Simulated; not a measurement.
Abridged output:

```
Relaxation: its limit of steps is 50 (relax.max_steps)
Pseudopotential: Cd, paw, valence charge 20
Pseudopotential: S, paw, valence charge 6
Crystal: 4 atoms, lattice volume = 102.226 Å³
Basis set: ecut = 420 eV, 1979 PW (Γ), exchange–correlation on 60×60×96 points (8 copies of the dense FFT grid, shifted against one another)
Bands: 32, of which v1, the nominal top of the filled ones, is band 26 counted from 1 (25 counted from 0)
Symmetry: 1 space group operations
k-points: 203 of 405 (time reversal used)
Functional: x = pbe(κ = 0.804, μ = 0.2195149727645171), c = pbe(β = 0.06672455060314922)
SCF iter   1: F=—  HF=-18315.943697 eV  |F-HF|=—  |Δ(HF+E_count)|=         —  Δρ=2.83e-2  dr2=7.11e-1  ethr=3.10e-3  ⟨swp⟩=7.3  Hψ=29188  notcnv=0
SCF iter   2: F=—  HF=-18315.797876 eV  |F-HF|=—  |Δ(HF+E_count)|=   1.46e-1  Δρ=1.36e-2  dr2=1.62e-1  ethr=1.37e-3  ⟨swp⟩=3.0  Hψ=12350  notcnv=0  defer=367
SCF 1 converged in 11 iterations: F = -18315.795606 eV  dr2 = 2.09e-11
relax step   1: F+E_penalty+E_count = -18315.79560598 eV  Δ(F+E_penalty+E_count) = +0.000e0 eV  max|allowed force component| = 9.372e-2 eV/Å  Δτ_max = 0.0000 Å  (11 SCF iters, accepted)
Crystal: 4 atoms, lattice volume = 102.226 Å³
SCF iter   1: F=—  HF=-18315.796906 eV  |F-HF|=—  |Δ(HF+E_count)|=         —  Δρ=5.01e-4  dr2=1.44e-4  ethr=2.66e-7  ⟨swp⟩=3.1  Hψ=23745  notcnv=0  defer=357
SCF iter   2: F=—  HF=-18315.796889 eV  |F-HF|=—  |Δ(HF+E_count)|=   1.66e-5  Δρ=2.75e-4  dr2=4.57e-5  ethr=2.66e-7  ⟨swp⟩=1.0  Hψ=6177  notcnv=0  defer=357
SCF 2 converged in 7 iterations: F = -18315.796931 eV  dr2 = 1.91e-10
relax step   2: F+E_penalty+E_count = -18315.79693073 eV  Δ(F+E_penalty+E_count) = -1.325e-3 eV  max|allowed force component| = 3.078e-2 eV/Å  Δτ_max = 0.0108 Å  (7 SCF iters, accepted)
Crystal: 4 atoms, lattice volume = 102.226 Å³
SCF iter   1: F=—  HF=-18315.797077 eV  |F-HF|=—  |Δ(HF+E_count)|=         —  Δρ=2.41e-4  dr2=3.35e-5  ethr=4.86e-7  ⟨swp⟩=3.4  Hψ=15219  notcnv=0  defer=356
SCF iter   2: F=—  HF=-18315.797107 eV  |F-HF|=—  |Δ(HF+E_count)|=   3.06e-5  Δρ=1.26e-4  dr2=8.69e-6  ethr=6.45e-8  ⟨swp⟩=2.1  Hψ=10071  notcnv=0  defer=356
SCF 3 converged in 6 iterations: F = -18315.797111 eV  dr2 = 3.02e-10
relax step   3: F+E_penalty+E_count = -18315.79711136 eV  Δ(F+E_penalty+E_count) = -1.806e-4 eV  max|allowed force component| = 8.364e-4 eV/Å  Δτ_max = 0.0036 Å  (6 SCF iters, accepted)
SCF converged after 6 iterations
Free energy (F): -18315.797111 eV
Internal energy: -18315.797111 eV  (E = F + TS)
E sigma→0 (E₀):  -18315.797111 eV
Entropy (-TS):   -0.000000 eV (-0.000 meV/atom)
Fermi energy:    7.116298 eV
--- Forces (eV/Å), atoms counted from 1 ---
  atom   1  Cd    -0.00036218     0.00011132    -0.00026648
  atom   2  Cd     0.00024260    -0.00065677    -0.00014879
  atom   3  S     -0.00000642     0.00038312     0.00083652
  atom   4  S      0.00012660     0.00016534    -0.00042078
--- Stress (GPa, compression-positive) ---
        1.059240      -0.084563      -0.054965
       -0.084563       0.878710      -0.272566
       -0.054965      -0.272566       1.181456
  P = ⅓ Tr σ = 1.0398 GPa (10.398 kbar)
--- Relaxed structure (3 steps of the walk, 3 accepted, 0 SCFs on fresh bases) ---
  atoms:
    - { symbol: Cd, position: [0.3321428440825484, 0.6646928285327074, 0.9986516577698373] }
    - { symbol: Cd, position: [0.6653284193883264, 0.33151504429234685, 0.4986500049000396] }
    - { symbol: S, position: [0.3339587940933856, 0.6701817957476697, 0.37612741861383564] }
    - { symbol: S, position: [0.6685699424357394, 0.33361033142727586, 0.8761709187162872] }
```

Question: What was computed, and what are the main results?

Answer: CdS, 4 atoms in the cell, with PBE, PAW, 420 eV (no spin-orbit coupling), earlier PAW set. The last SCF converged to F = -18315.797111 eV, or -4578.9493 eV per atom, at a pressure of 1.04 GPa. The total energy compares only with runs of the same code, potentials and settings.

The cells carry an imposed strain or load. Stability against distortions was not tested. The cell was made from CdS in the wurtzite structure (space group P6_3mc, No. 186) by this change: strain tensor (xx, yy, zz, yz, xz, xy) = (−0.74, −0.21, −0.92, +0.92, +0.18, +0.26) %.

Keys are those of the program.
